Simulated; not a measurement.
Defect: interstitial Na in wurtzite BeO, charge state +1. The step: Na moves alone to another site; the atom moves 1.93 Å along (-0.71, 0.00, 0.00) of the unit cell; the moving atom starts with neighbours Be at 2.08, 2 Be at 2.14, 2 Be at 2.24; O at 1.91, 2 O at 2.02, 2 O at 2.07, O at 2.37 Å and ends with Be at 2.08, 2 Be at 2.14, 2 Be at 2.24; O at 1.91, 2 O at 2.02, 2 O at 2.07, O at 2.37 Å. DFT values are from the program (plane-wave PAW, 420 eV unless said) in a cell of 72 host sites, spin-restricted, static, with no finite-size correction. The charge state is imposed; whether it is stable for some Fermi level was not computed. Sites that were not tried may lie lower. For the PBE band: the check of the saddle point's order was inconclusive, and it lies on a symmetry element of the cell, where a band can be held.

```json
[
 {"Level": "CHGNet universal potential (has no charge state), its own band", "Forward barrier (eV)": "0.31", "Cost of the band or of the saddle's single point": "-"},
 {"Level": "PBE, the Γ point alone, band relaxed", "Forward barrier (eV)": "0.50", "Cost of the band or of the saddle's single point": "roughly 11 core-minutes"},
 {"Level": "PBE, a 2×2×2 k-point mesh shifted by half a step along c, same geometries", "Forward barrier (eV)": "0.52", "Cost of the band or of the saddle's single point": "around 60 core-seconds (rough)"},
 {"Level": "r2SCAN at 500 eV, the Γ point alone, same geometries", "Forward barrier (eV)": "[?]", "Cost of the band or of the saddle's single point": "about 40 core-seconds (a rough figure)"}
]
```

Problem. What belongs in the gaps?

Solution. 
- r2SCAN at 500 eV, the Γ point alone, same geometries, Forward barrier (eV): 0.60

The program is an electronic-structure code.
